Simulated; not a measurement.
Defect: Ca vacancy in fluorite, charge state -2. The step: a nearby Ca atom hops onto the vacant site; the atom moves 3.75 Å along (-0.48, 0.00, -0.48) of the unit cell; the moving atom starts with neighbours 2 F at 2.27, 4 F at 2.41, 2 F at 2.45 Å and ends with 2 F at 2.27, 4 F at 2.41, 2 F at 2.45 Å. A PBE band (plane-wave PAW, the Γ point alone, 96 host sites, 342 SCF runs with any check of the saddle's order, static, no finite-size correction) gives a forward barrier of 1.94 eV. The program found a first-order saddle point. The charge state is imposed; whether it is stable for some Fermi level was not computed. Forms of the defect that were not tried may lie lower.

Single points at the band's start and saddle point can refine it. Rough cost of one point, in units of the band's mean SCF on the same machine:

```json
[
 {"Level": "PBE, a 2×2×2 k-point mesh shifted by half a step", "Cost of one point": "about 8"},
 {"Level": "r2SCAN at 500 eV, the Γ point alone", "Cost of one point": "about 2"}
]
```

Question: Which of these move the barrier by more than 0.1 eV, and how far does each move it?

Answer: Not one does. PBE, a 2×2×2 k-point mesh shifted by half a step: +0.01 eV; r2SCAN at 500 eV, the Γ point alone: +0.06 eV. Each functional is compared with PBE at the same k-points.

The program is an electronic-structure code.
